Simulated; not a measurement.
Here is the system:

End structure of the (110) surface of germanium (in the relaxation like top atoms buckled by 0.8 Å), Si on one of 2 atoms under the surface, no caps (bottom of the slab: built like the top, H on every dangling bond, free):

```xyz
16
Lattice="4.0729 0.0000 0.0000 0.0000 5.7600 0.0000 0.0000 0.0000 30.0000" Properties=species:S:1:pos:R:3 pbc="T T T"
Ge     0.0000    -0.0244     9.5853
Ge     2.0365     4.3425     9.5826
Ge     2.0365     2.8769    11.5746
Ge     0.0000     1.4404    11.5786
Ge     0.0000    -0.0016    13.6080
Ge     2.0365     4.3128    13.6050
Ge     2.0365     2.8800    15.6409
Ge     0.0000     1.4400    15.6409
Ge     0.0000    -0.0065    17.6817
Ge     2.0365     4.3002    17.6975
Si     2.0365     2.9423    19.7082
Ge     0.0000     1.5741    19.6677
Ge     0.0000    -0.4152    21.0962
Ge     2.0365     4.1295    21.8749
H      0.0000     0.8678     8.3087
H      2.0365     3.4566     8.3018
```

Model: 16-atom slab, 13.5 Å thick at the start with caps and adatoms (thin: gaps and levels are the slab's own), 7x5x1 mesh, Fermi-Dirac 0.025 eV, dipole correction, 2 atoms held, the rest relaxed; start symmetry kept, larger cells not searched; no spin (no spin-polarised run to compare, though such a face may carry moments), no spin-orbit, no U. The slab shows no gap on its mesh. In PBE it is, or lies within 0.01 eV a 1x1 cell of, the lowest of the 3 structures of its composition computed so far; subsurface sites and larger cells were not tried.

Predict the work function of the top face from PBE.

4.57 eV
